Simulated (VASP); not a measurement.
**GaN: stress against strain**

GaN (zinc blende, F-43m, 11.120 Å³/atom and stress up to 0.18 GPa in the relaxed cell, cube axes along x, y and z) under an equal strain ε along x and y, with z held. LDA in VASP (plane waves, PAW), 600 eV, 12×12×12 Γ-centred mesh, Gaussian smearing 0.05 eV; ions are relaxed, or left where forces stay under 0.02 eV/Å, within the symmetry of each cell. Stress is positive for a compressed cell.

Here s stands for strain and y for stress xx.

```
strain (%)  stress xx (GPa)
----------  ---------------
-3.00                     ?
-1.50                  6.94
-1.00                  4.46
-0.50                  2.09
0.00                  -0.18
0.50                  -2.35
1.00                  -4.44
1.50                  -6.44
```

Using a straight line, estimate the missing y at s = -3.00 from the other rows, showing the fit.

Means: s 0, y 0.011. About the means, the sum of products is -31.190 and the sum of squares of s is 7.0000; the slope is their ratio. Least squares gives y = 0.011 - 4.4557·s. Residuals (row less fit): 0.245, -0.007, -0.149, -0.191, -0.133, 0.005, 0.233; standard error 0.195 (degrees of freedom: 5). The slope gives the elastic constants C11 + C12 = 446 ± 7 GPa (± standard error of the fit, which holds the terms cut off). At the withheld row, y = 0.011 - 4.4557 × (-3.0) = 13.378 GPa. The calculation gives 15.04 GPa, 1.662 GPa above the prediction (7.7 % of the range of y in the table). The row lies outside the fitted rows, so this is an extrapolation. From the scatter of the fitted rows alone, a prediction at this place has a standard error of 0.304 GPa, so the miss is 5.5 times that.

A polynomial of degree 2 through the 12 other runs of the series gives 14.95 there, so most of the miss is curvature that the fit leaves out. GaN is here a metastable form; wurtzite is the usual one. Rows are the converged runs of the series near zero and its far end, less any whose ions stayed unrelaxed beside relaxed ones; series whose fitted rows scatter by over a few per cent of the range, as at a crossing or softening among them, aren't shown in this form. Most that stay on the fit to the last digits aren't either.
